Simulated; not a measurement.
Worked calculations on one periodic cell of amorphous Zr20O41K2: Zr20O41K2, 63 atoms, volume 819.4 Å³, made by a melt-quench on the CHGNet potential and relaxed with DFT. O atoms were pushed apart under 1.9 Å during the dynamics, to hinder bonds among them. It is a model cell: composition and starting density were chosen by hand, and all elements were melted together. Cycles of charging were run to anneal it. All values below come from PBE, scalar-relativistic without spin-orbit coupling (plane waves to 420 eV, PAW). Sampling: a 2×2×2 Γ-centred mesh; Fermi-Dirac width 0.02 eV; no spin polarisation. Its volume was relaxed, its shape was free, and it stands at a mean pressure of 0.0 GPa with stress components up to 0.1 GPa; the relaxation ran on the zone centre alone. Its density went from a set 5.07 to 5.19 g/cm³. The cell is small and was quenched far faster than a real film, so it is one sample of the glass.

Four energies for an added electron at PBE on the zone centre alone (charged cells in a uniform background, spin-polarised): neutral at the neutral geometry -110117.478 eV; charged at the neutral geometry -110104.815 eV; charged and relaxed -110105.135 eV; neutral at the charged geometry -110116.851 eV.

Find the two relaxation energies and their sum, the reorganisation energy.

On charging: -110104.815 − (-110105.135) = 0.320 eV. On discharging: -110116.851 − (-110117.478) = 0.627 eV. The sum is 0.947 eV. The carrier's level spreads over 12 of the 63 atoms' worth, so it counts as partly localised, most on one Zr atom with neighbours O 2.09 Å, O 2.09 Å, O 2.10 Å, O 2.14 Å, O 2.14 Å, O 2.20 Å, O 2.55 Å (neutral geometry). The values are uncorrected: the image energy of a point charge in this cell, 2.84 × 14.40 / (2 × 9.4) = 2.2 eV before screening, is screened by electrons alone at the fixed geometry and by ions too after relaxing, and the carrier can be spread before it relaxes, so each term can be off by up to that value times 1/ε∞, some tenths of an eV. PBE's self-interaction favours spread-out carriers, so a hybrid can localise more.

Four energies for a hole at PBE on the zone centre alone (charged cells in a uniform background, spin-polarised): neutral at the neutral geometry -110117.478 eV; charged at the neutral geometry -110126.448 eV; charged and relaxed -110126.706 eV; neutral at the charged geometry -110116.748 eV.

Find the two relaxation energies and their sum, the reorganisation energy.

On charging: -110126.448 − (-110126.706) = 0.258 eV. On discharging: -110116.748 − (-110117.478) = 0.730 eV. The sum is 0.988 eV. The carrier's level spreads over 4 of the 63 atoms' worth, so it counts as localised, most on one O atom with neighbours Zr 2.00 Å, Zr 2.07 Å, Zr 2.24 Å (neutral geometry). The values are uncorrected: the image energy of a point charge in this cell, 2.84 × 14.40 / (2 × 9.4) = 2.2 eV before screening, is screened by electrons alone at the fixed geometry and by ions too after relaxing, and the carrier can be spread before it relaxes, so each term can be off by up to that value times 1/ε∞, some tenths of an eV. PBE's self-interaction favours spread-out carriers, so a hybrid can localise more.
